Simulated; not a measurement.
The starting structures come from a database of crystals and need not be the phases stable at ambient conditions.

Evanescent states of Tl2CdGeTe4 (I-42m, not sure to be the ambient phase, 8 atoms a cell, 30.8 Å³ an atom) along the normal of (110)

All values below come from r2SCAN (plane waves, PAW).

The gap is the functional's own. No spin-orbit coupling. Mid-gap values are interpolated on the energy grid.

Energies count from the valence-band top; κ is the least over a 6×6 mesh across the current.

| E (eV) | κ (1/Å) | where |
|---|---|---|
| 0.03 | 0.040 | off Γ |
| 0.07 | 0.068 | off Γ |
| 0.12 | 0.076 | off Γ |
| 0.17 | 0.064 | off Γ |
| 0.23 | 0.046 | off Γ |

### Question
How thick must the barrier be to attenuate the transmission by 10^8 when the electrodes' Fermi level lies at 0.03 eV, and what attenuation does that film give at 0.12 eV?

### Answer
d = 8 ln 10 / (2 × 0.040) = 230.3 Å. At 0.12 eV it gives 8 × 0.076/0.040 = 15.2 decades.
